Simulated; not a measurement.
## Migration barriers: Se vacancy in monolayer 1H WSe2, neutral cell

System: Se vacancy in monolayer 1H WSe2 (neutral cell). The numbers are results of PBE, PAW (plane waves to 420 eV), not measurements.

Settings: 48 host sites, the relaxed PBE lattice, the Γ point alone, smearing 0.01 eV, spin-restricted, no image-charge correction. No zero-point or tunnelling terms. Spin-orbit coupling is left out. The charge state is imposed; whether it is stable for some Fermi level was not computed. Forms of the defect that were not tried may lie lower.

Barriers: single points on a 2×2×1 k-point mesh through Γ at the bands' geometries (they differ from the bands' own by up to 0.06 eV, and are uncertain by about as much).

```tsv
Route	Start site over the lowest site run (eV)	Hop (Å)	Forward barrier (eV)	Backward barrier (eV)	Neighbours at the start	Neighbours at the saddle	Saddle order	Forward, on the band's own sampling (eV)
a nearby Se atom hops onto the vacant site	0.00	3.10	2.48	2.48	2 Se at 3.21; W at 2.53, W at 2.55, W at 2.57 Å	Se at 2.77; W at 2.40, W at 2.87, W at 2.89 Å	first order	2.54
```

Paths come from nudged elastic bands with a climbing image.   A further band (a nearby Se atom hops onto the vacant site, 3.69 Å) gave 3.29 eV forward on its own sampling, 3.29 eV above the lowest site run, but that band was spin-restricted, and a spin-polarised state on this route lies 0.31 eV lower, so it is not taken as a result.
